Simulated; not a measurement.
```yaml
crystal:
  lattice:
    - [3.13023, 0.00000, 0.00000]
    - [0.00000, 5.01815, 0.00000]
    - [0.00000, 0.00000, 28.22606]
  atoms:
    - { symbol: Al, position: [0.00000, 0.99374, 0.99986] }
    - { symbol: N, position: [0.00000, 0.37259, 0.00075] }
    - { symbol: Al, position: [0.50000, 0.49339, 0.03213] }
    - { symbol: N, position: [0.50000, 0.87358, 0.03166] }
    - { symbol: Al, position: [0.50000, 0.99339, 0.09569] }
    - { symbol: N, position: [0.50000, 0.37358, 0.09616] }
    - { symbol: Al, position: [0.00000, 0.49374, 0.12795] }
    - { symbol: N, position: [0.00000, 0.87259, 0.12707] }
    - { symbol: Ga, position: [0.00000, 0.99598, 0.19323] }
    - { symbol: N, position: [0.00000, 0.38281, 0.19195] }
    - { symbol: Ga, position: [0.50000, 0.49580, 0.22739] }
    - { symbol: N, position: [0.50000, 0.88141, 0.22830] }
    - { symbol: Ga, position: [0.50000, 0.99681, 0.29429] }
    - { symbol: N, position: [0.50000, 0.38153, 0.29348] }
    - { symbol: Ga, position: [0.00000, 0.49686, 0.32846] }
    - { symbol: N, position: [0.00000, 0.88152, 0.32925] }
    - { symbol: Ga, position: [0.00000, 0.99689, 0.39527] }
    - { symbol: N, position: [0.00000, 0.38158, 0.39452] }
    - { symbol: Ga, position: [0.50000, 0.49690, 0.42950] }
    - { symbol: N, position: [0.50000, 0.88158, 0.43024] }
    - { symbol: Ga, position: [0.50000, 0.99691, 0.49628] }
    - { symbol: N, position: [0.50000, 0.38160, 0.49555] }
    - { symbol: Ga, position: [0.00000, 0.49691, 0.53052] }
    - { symbol: N, position: [0.00000, 0.88160, 0.53125] }
    - { symbol: Ga, position: [0.00000, 0.99691, 0.59729] }
    - { symbol: N, position: [0.00000, 0.38160, 0.59657] }
    - { symbol: Ga, position: [0.50000, 0.49691, 0.63154] }
    - { symbol: N, position: [0.50000, 0.88160, 0.63227] }
    - { symbol: Ga, position: [0.50000, 0.99690, 0.69832] }
    - { symbol: N, position: [0.50000, 0.38158, 0.69758] }
    - { symbol: Ga, position: [0.00000, 0.49689, 0.73255] }
    - { symbol: N, position: [0.00000, 0.88158, 0.73330] }
    - { symbol: Ga, position: [0.00000, 0.99686, 0.79936] }
    - { symbol: N, position: [0.00000, 0.38152, 0.79857] }
    - { symbol: Ga, position: [0.50000, 0.49681, 0.83352] }
    - { symbol: N, position: [0.50000, 0.88153, 0.83434] }
    - { symbol: Ga, position: [0.50000, 0.99580, 0.90043] }
    - { symbol: N, position: [0.50000, 0.38141, 0.89952] }
    - { symbol: Ga, position: [0.00000, 0.49598, 0.93459] }
    - { symbol: N, position: [0.00000, 0.88281, 0.93587] }
```

These are PBE (plane waves to 420 eV, PAW) values and carry that method's errors. Spin–orbit coupling is left out; PBE gaps are too small against experiment. Its k-point mesh 8×5×1, Fermi–Dirac width 0.01 eV.

**Question.** This cell holds two materials in layers. Name them, and give its gap.

**Answer.** A (10-10) superlattice of 2 layers of AlN and 8 of GaN (both in the wurtzite type), in-plane lattice that of AlN; the cell holds Al4N20Ga16.
| Property | Result |
|---|---|
| strain of bulk GaN held on this lattice, in plane and along the normal | -2.73 and -4.30 %, then +2.30 % |
| PBE gap of the superlattice over the mesh and listed points off it | 2.12 eV |
